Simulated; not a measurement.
```
Ag2O
1.0
    4.65024     0.00000     0.00000
    0.00000     4.65024     0.00000
    0.00000     0.00000     4.65024
Ag O
4 2
Direct
  0.75000   0.25000   0.75000
  0.25000   0.75000   0.75000
  0.75000   0.75000   0.25000
  0.25000   0.25000   0.25000
  0.00000   0.00000   0.00000
  0.50000   0.50000   0.50000
```

No spin polarisation.

Method: plane-wave PAW DFT at the PBEsol level (unnamed code 420 eV), scalar-relativistic without spin-orbit coupling. Γ-centred 7×7×7 mesh, Fermi–Dirac width 0.05 eV.

Q: What space group does the calculation give?

A: Pn-3m (No. 224).

Q: What pressure does the calculation give?

A: 3.5 GPa.

The cells carry an imposed strain or load. No phonon test of stability was made. The cell was made from Ag$_{2}$O (space group Pn-3m, No. 224) by this change: isotropic strain −1.20 %.
